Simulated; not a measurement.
Sb on a cation site across 6 hosts. Calculation: PBE, PAW (plane waves to 420 eV). Charged cells are image-corrected; levels hold to tenths of an eV, spin–orbit coupling is left out, no charge above +1 was tried (so levels between higher charges, lower in the gap, would be missed), only levels at least 0.1 eV inside the gap count, hosts with a level within 0.25 eV of an edge are left out, and each defect is the lowest state found from one start.

| host | site at the start | sites, k-points | gap (eV) | localised charge states | levels above the VBM (eV) |
|---|---|---|---|---|---|
| 3C silicon carbide | the Si site | 64, 2×2×2 shifted | 1.37 | +1 | none; +1 throughout |
| ferroelectric LiNbO3 | the Nb site | 120, 2×2×2 Γ-centred | 3.53 | 0, −1 | (0/−1) 3.14 |
| rock-salt MgO | the Mg site | 64, 2×2×2 shifted | 4.46 | +1 | none; +1 throughout |
| alpha quartz | the Si site | 243, Γ-point | 5.68 | +1, 0, −1 | (+1/0) 2.11; (0/−1) 2.87 |
| rock-salt SrO | the Sr site | 64, 2×2×2 shifted | 3.33 | +1, 0, −1 | (+1/−1) 2.93 |
| metastable alpha cristobalite | the Si site | 96, 2×2×2 shifted | 5.51 | +1, 0, −1 | (+1/0) 1.75; (0/−1) 2.68 |

The lowest level as a share of the gap: metastable alpha cristobalite: 1.75 / 5.51 = 0.32; alpha quartz: 2.11 / 5.68 = 0.37; rock-salt SrO: 2.93 / 3.33 = 0.88; ferroelectric LiNbO3: 3.14 / 3.53 = 0.89. No level in 3C silicon carbide, rock-salt MgO.
